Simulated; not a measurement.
The reference is HfS$_{2}$ in the CdI2 type structure (space group P-3m1, No. 164; a = 3.606 Å, c = 5.768 Å; layered, stacked along the Cartesian z axis). Axes: x lies along a and z along c of the hexagonal cell.

Level of theory: PBE-D3(BJ), no spin-orbit coupling.

Strains are applied to the cell and any free atomic positions relax.

One change was made to it. Results:

```tsv
quantity	base	after
band gap	0.85 eV	0.73 eV
smallest direct gap	1.81 eV	1.70 eV
```

Q: Which change produced these results?
A) uniaxial strain ε_xx = +0.50 %
B) uniaxial strain ε_xx = +1.00 %
C) uniaxial strain ε_xx = −1.00 %
D) uniaxial strain ε_xx = −2.00 %

A: D, uniaxial strain ε_xx = −2.00 %. For comparison, the band gap in the other runs: uniaxial strain ε_xx = −1.00 % gives 0.79 eV; uniaxial strain ε_xx = +0.50 % gives 0.86 eV; uniaxial strain ε_xx = +1.00 % gives 0.88 eV.

With Hf present, leaving out spin-orbit coupling can change the band edges. No phonon test of stability was made.
